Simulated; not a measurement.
Consider AlN in the zinc blende structure (space group F-43m, No. 216).

```
CELL_PARAMETERS angstrom
      0.00000     2.20159     2.20159
      2.20159     0.00000     2.20159
      2.20159     2.20159     0.00000
ATOMIC_POSITIONS crystal
  Al 0.00000 0.00000 0.00000
  N  0.25000 0.25000 0.25000
```

Cartesian axes are those of the cell as printed.

Computed with PBE, no spin-orbit coupling.

For the base:

Shortest interatomic distance: 3.603 bohr
Electron mass: 0.53 mₑ along k, 0.33 mₑ across (at X)

It is then changed as follows: biaxial strain +3.00 %, plane normal [001], relaxed out of plane (Cartesian); in-plane vectors clamped, the third vector and the atoms free.

Estimate the effect on the out-of-plane strain.

The out-of-plane strain is -3.42 %.

Predict the new shortest interatomic distance.

The shortest interatomic distance rises by 0.033 bohr (3.603 bohr → 3.636 bohr).

Predict the new electron mass.

The electron mass becomes 0.47 mₑ along k, 0.36 mₑ across (at X) (base: 0.53 mₑ along k, 0.33 mₑ across (at X)).

The levels and masses belong to the bands next to the band gap. Masses are band curvatures over ±0.01 Å⁻¹ around the edge. Along k means along the line from Γ to the band edge. Whether these cells are dynamically stable was not tested. This is not the structure that AlN has at room temperature and ambient pressure.
